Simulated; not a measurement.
The reference is K in the bcc (W type) structure (space group Im-3m, No. 229; a = 5.215 Å; relaxed with 0.1 eV smearing). Axes: x, y, z lie along the cube axes.

Computed with plane-wave PAW DFT at the PBEsol level (unnamed code 420 eV), spin-orbit coupling left out.

Perturbation: the cell is scaled by 0.9700 in all directions, atoms relaxed at fixed cell.

Task: Predict the stress tensor and what it implies for the stiffness.

Result: Stress of the strained cell less that of the base (GPa, compression positive):
```
    0.4     0.0     0.0
    0.0     0.4     0.0
    0.0     0.0     0.4
```

Then B = −ΔP/(ΔV/V₀) with ΔV/V₀ = -0.0873 gives secant stiffness values (nonlinear terms included at this strain): B ≈ 4.6 GPa.

As a check, the harmonic strain energy −½ V₀ Δσ:ε is 8.0 meV/atom; the computed energy rise is 7.6 meV/atom.

Stability against distortions was not tested.
